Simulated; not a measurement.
Take Be$_{5}$Au (space group F-43m, No. 216; a = 6.0725 Å) as the base. Axes: x, y, z lie along the cube axes.

Level of theory: PBEsol, scalar-relativistic without spin-orbit coupling.

Base values:

| Item | Value |
|---|---|
| Shortest interatomic distance | 2.143 Å |
| Pressure | 0.0 GPa |

One thing is altered: the cell is stretched by 1.66 % along y with no lateral relaxation, atoms relaxed at fixed cell.

Task: Estimate the effect on the energy relative to the base, shortest interatomic distance and pressure.

Result: The energy rises by 2.6 meV/atom; the shortest interatomic distance is nearly the same (2.143 Å against 2.141 Å); the pressure (mean of the normal stresses, compression positive) goes from zero to -2.3 GPa.

Without a gap, meshes like the base's 13×13×13 leave anisotropic stresses uncertain by several tenths of a GPa, and small strain energies with them. The cells carry an imposed strain or load. Stability against distortions was not tested.
